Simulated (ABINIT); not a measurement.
Worked example: self-consistent single point of Mo2SeS3 (P3m1, 6 atoms in the cell) in ABINIT.

Level of theory: PBEsol, norm-conserving pseudopotentials (PseudoDojo nc-fr-04 PBEsol standard) (plane waves; ABINIT).

```xyz
6
Lattice="3.2173 0.0000 0.0000 -1.6086 2.7862 0.0000 0.0000 0.0000 13.0916" Properties=species:S:1:pos:R:3 pbc="T T T"
Mo     0.0000     1.8575     9.7888
Mo     0.0000     0.0000     3.3610
Se     0.0000     1.8575     1.6583
S      0.0000     0.0000    11.3301
S      0.0000     0.0000     8.2466
S      0.0000     1.8575     4.8901
```

Reference input (self-consistent single point, DFT, PBEsol, plane waves, norm-conserving pseudopotentials (PseudoDojo nc-sr-04 PBEsol standard)): pseudos = [Mo.upf, Se.upf, S.upf]; ecut = 86 Ry; occopt = 1; ngkpt = 7 7 1; nshiftk = 1; shiftk = 0 0 0; potentials = PseudoDojo nc-sr-04 PBEsol standard; nband = 33; kptopt = 1; nstep = 100; tolvrs = 1e-11; diemac = 12. This run's input differs from it in these lines:

```diff
@@ -1,2 +1,2 @@
-# Mo2SeS3, PseudoDojo nc-sr-04 PBEsol standard
+# Mo2SeS3, PseudoDojo nc-fr-04 PBEsol standard
 pp_dirpath "./"
```

Its files differ too (potentials: PseudoDojo nc-sr-04 PBEsol standard → PseudoDojo nc-fr-04 PBEsol standard).

Log, with long lists cut:

```
--- !BeginCycle
solver: {iscf: 7, nstep: 100, nline: 4, wfoptalg: 0, }
tolerances: {tolvrs: 1.00E-11, }
...

     iter   Etot(hartree)      deltaE(h)  residm     vres2
 ETOT  1  -291.93398141352    -2.919E+02 1.970E+00 8.997E+03
 ETOT  2  -292.78676837781    -8.528E-01 3.901E-02 5.974E+04
 ETOT  3  -294.82620988999    -2.039E+00 2.209E-02 5.956E+02
 ETOT  4  -294.84775169689    -2.154E-02 9.547E-03 4.214E+02
 ETOT  5  -294.85696514529    -9.213E-03 3.050E-03 5.637E+01
   [... 17 lines left out ...]
 ETOT 23  -294.86085369666    -7.788E-12 1.477E-03 2.004E-10
 ETOT 24  -294.86085369664     1.313E-11 5.836E-04 7.441E-11
 ETOT 25  -294.86085369665    -9.209E-12 1.043E-03 2.739E-11
 ETOT 26  -294.86085369665    -7.390E-13 3.690E-04 1.848E-12
 At SCF step   26       vres2   =  1.85E-12 < tolvrs=  1.00E-11 =>converged.

 Cartesian components of stress tensor (hartree/bohr^3)
  sigma(1 1)=  1.27548978E-04  sigma(3 2)=  0.00000000E+00
  sigma(2 2)=  1.27548978E-04  sigma(3 1)=  0.00000000E+00
  sigma(3 3)=  4.30128862E-05  sigma(2 1)= -2.12524562E-13

 ----iterations are completed or convergence reached----

 reduced coordinates (array xred) for    6 atoms
       0.333333331859      0.666666663749      0.747719996731
      -0.000000001475     -0.000000002918      0.256729998876
       0.333333331859      0.666666663749      0.126669999444
      -0.000000001475     -0.000000002918      0.865449996217
      -0.000000001475     -0.000000002918      0.629919997246
       0.333333331859      0.666666663749      0.373529998367
 cartesian forces (eV/Angstrom) at end:
   [... lines left out ...]
 Fermi (or HOMO) energy (hartree) =   0.27249   Average Vxc (hartree)=  -0.39744
   [... lines left out ...]
total_energy        : -2.94860853696654E+02
total_energy_eV     : -8.02357187522695E+03
band_energy         : -3.26298934147374E+01
...

-Cartesian components of stress tensor (GPa)         [Pressure= -2.9236E+00 GPa]
- sigma(1 1)=  3.75261987E+00  sigma(3 2)=  0.00000000E+00
- sigma(2 2)=  3.75261986E+00  sigma(3 1)=  0.00000000E+00
- sigma(3 3)=  1.26548259E+00  sigma(2 1)= -6.25268743E-09

 Calculation completed.
```

The run converged in 26 iterations. Its wavefunctions have one spinor component (nspinor = 1), so spin–orbit coupling is off although the potentials are fully relativistic, and the changes below don't show its effect. Against the reference run the pressure hardly changes (-3.01 to -2.92 GPa), the largest force goes from 0.154 to 0.146 eV/Å and the gap on the mesh moves little (1.075 to 1.076 eV).

The starting cell comes from a database of computed structures (which also holds hypothetical and non-ambient phases and stackings), without a prior relaxation at this level.

Cost on one core of a shared machine: roughly 7 min.
